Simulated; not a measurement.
Surface energy of the (21-31) surface of TiB2 in its 1x1 cell (cut with top plane B + Ti, bottom plane B + Ti), outermost plane spacing 0.16 Å in the ideal cut, worked from total energies, which count from the potentials' own zero.

Method: PBE (plane waves to 420 eV, PAW).

Slab: 36 atoms, B24Ti12, 10.8 Å thick at the start; k 9x6x1, smearing 0.1 eV, dipole-corrected; all atoms relaxed; start symmetry kept, larger cells not searched; no spin, no spin-orbit, no U.

```json
[
 {"quantity": "slab, B24Ti12", "value": "-33763.1915 eV"},
 {"quantity": "bulk cell, B2Ti, on the slab's in-plane mesh", "value": "-2814.6935 eV"},
 {"quantity": "area of one face", "value": "27.056 Å²"}
]
```

Problem. What surface energy follows, as the mean over the slab's two faces?

Solution. the slab holds N = 12 bulk cells, so E(slab) − N·E(bulk) = 13.131 eV. Divided by 2A = 54.11 Å² this is 242.7 meV/Å², and with 1 eV/Å² = 16.02 J/m², γ = 3.89 J/m².
